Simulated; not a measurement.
## What biaxial strain +3.45 %, plane normal [111], relaxed out of plane does to CdTe

Base system: CdTe in the zinc blende structure (space group F-43m, No. 216; a = 6.6186 Å). Axes: x, y, z lie along the cube axes.

It is then changed as follows: tensile biaxial strain of 3.45 % in the plane normal to [111], as in epitaxy on a mismatched substrate; the out-of-plane cell vector and the atoms relax.

The values are results of PBE, PAW, 420 eV (spin-orbit coupling left out), earlier PAW set, not measurements. Settings: 9×9×9 k-points, 0.05 eV Fermi–Dirac smearing.

```json
[
 {"quantity": "volume per atom", "base": "36.24 Å³", "changed": "37.82 Å³", "shift": "+1.58 Å³"},
 {"quantity": "space group", "base": "F-43m (No. 216)", "changed": "R3m (No. 160)", "shift": "–"},
 {"quantity": "energy relative to the base (free energy F)", "base": "0 meV/atom", "changed": "+17 meV/atom", "shift": "+17 meV/atom"},
 {"quantity": "pressure (mean of the normal stresses, compression positive)", "base": "0.00 GPa", "changed": "-1.36 GPa", "shift": "-1.36 GPa"},
 {"quantity": "band gap", "base": "0.58 eV", "changed": "0.38 eV", "shift": "-0.20 eV"},
 {"quantity": "smallest direct gap", "base": "0.58 eV", "changed": "0.41 eV", "shift": "-0.17 eV"},
 {"quantity": "electron mass", "base": "0.053 mₑ (at Γ)", "changed": "0.049 mₑ out of plane, 0.059 mₑ in plane (at Γ)", "shift": "–"},
 {"quantity": "valley order (the lowest conduction-band minima on the path, energy above the VBM, named in the base's zone)", "base": "Γ 0.58 eV; L along ⟨111⟩ 1.76 eV", "changed": "Γ 0.38 eV; L along [111] 1.27 eV; L along [1-1-1] 1.71 eV", "shift": "–"},
 {"quantity": "out-of-plane strain", "base": "–", "changed": "-2.48 %", "shift": "–"},
 {"quantity": "ratio −ε⊥/ε∥", "base": "–", "changed": "0.72", "shift": "–"},
 {"quantity": "mean in-plane stress (compression positive)", "base": "–", "changed": "-2.0 GPa", "shift": "–"}
]
```

Final structure (turned so that z lies along the plane normal):

```
CdTe
1.0
    4.84152     0.00000     0.00000
    2.42076     4.19288     0.00000
    2.42076    -1.39763     3.72638
Te Cd
1 1
Cartesian
  4.84152   2.79525   0.89349
  0.00000   0.00000   0.03811
```

Cost of the whole job for the changed cell (relaxation, final SCF and bands): about 2.3 core-minutes (a rough figure).

With Te present, leaving out spin-orbit coupling can change the band edges. Effective masses come from finite differences of ±0.01 Å⁻¹. Stability against distortions was not tested.
